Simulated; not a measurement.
**Convergence study of the k-point mesh for a (100) slab of MnN (cut from a parent of space group no. 225; 8 atoms in the cell)**

```yaml
crystal:
  lattice:
    - [2.94020, 0.00000, 0.00000]
    - [-2.94020, 2.94020, 0.00000]
    - [0.00000, 0.00000, 20.23709]
  atoms:
    - { symbol: Mn, position: [0.00000, 0.00000, 0.44863], spin: 4.0 }
    - { symbol: Mn, position: [0.00000, 0.50000, 0.34590], spin: 4.0 }
    - { symbol: Mn, position: [0.00000, 0.00000, 0.65410], spin: 4.0 }
    - { symbol: Mn, position: [0.00000, 0.50000, 0.55136], spin: 4.0 }
    - { symbol: N, position: [0.00000, 0.00000, 0.34590] }
    - { symbol: N, position: [0.00000, 0.50000, 0.44863] }
    - { symbol: N, position: [0.00000, 0.00000, 0.55136] }
    - { symbol: N, position: [0.00000, 0.50000, 0.65410] }
```
(The spins are starting values, not results.)

Level of theory: PBEsol, default PAW files made with PBE (plane waves).

Base settings: basis.ecutwfc = 420 eV; kpoints.mp_grid.grid = 7 7 1; hamiltonian.xc = pbesol; hamiltonian.pseudopotentials = {kind: paw} (the program's default PAW files); magnetization.spin_polarized = true; scf.occupations.method = fermi_dirac; scf.occupations.width = 0.1 eV.

Only quantities that move along the ladder and can be compared are tabulated.

These are the values that this program gave, and no reference: magnetic slabs can end in a higher state.

The count of work is k-points × plane waves × bands × iterations; it is no time. Core times come from one kind of shared machine, to one figure; runs under 30 s give none.

The starting cell comes from a database of computed structures (which also holds hypothetical and non-ambient phases and stackings), without a prior relaxation at this level. The slab is cut from that crystal, and its faces are unrelaxed. Its lattice was rescaled by up to half a per cent. The magnetic order is the one reached from the typed start; others were not searched systematically. The program warned that, by what it read of turns of the moments, another magnetic order lies lower.

```tsv
kpoints.mp_grid.grid	free energy less the last step's (meV/atom)	largest difference of a force vector from the last step's (eV/Å)	net moment (μB/atom)	count of work / last	core time / last (rough)
3 3 1	-27.08	0.233	1.719	0.0100	–
4 4 1	-11.47	0.081	1.638	0.022	–
5 5 1	-3.81	0.045	1.632	0.024	–
6 6 1	0.32	0.033	1.611	0.040	–
7 7 1	-0.85	0.073	1.619	0.037	–
8 8 1	-0.43	0.006	1.620	0.055	0.05
10 10 1	-0.15	0.007	1.621	0.084	0.08
11 11 1	0.24	0.006	1.623	0.077	0.07
13 13 1	0.21	0.002	1.625	0.10	0.09
16 16 1	-0.04	0.001	1.626	0.16	0.1
18 18 1	-0.06	0.001	1.625	0.22	0.2
21 21 1	0.03	0.001	1.625	0.26	0.3
25 25 1	0.00	0.000	1.625	0.33	0.3
29 29 1	0.00	0.000	1.625	0.56	0.6
34 34 1	0.00	0.000	1.625	0.63	0.6
40 40 1	0.00	0.000	1.625	1.0	1
```

Coarsest kpoints.mp_grid.grid that holds the forces within 0.01 eV/Å of the last step, with all finer ones: 8 8 1, at 0.055 of the last step's count of work and about 0.05 of the last step's time; the step before is off by 0.073 eV/Å.

Coarsest kpoints.mp_grid.grid that holds the free energy within 1 meV/atom of the last step, with all finer ones: 6 6 1, at 0.040 of the last step's count of work; the step before is off by 3.8 meV/atom.

Coarsest kpoints.mp_grid.grid that holds the net moment within 0.01 μB/atom of the last step, with all finer ones: 7 7 1, at 0.037 of the last step's count of work; the step before is off by 0.014 μB/atom.

Keys are those of the program.
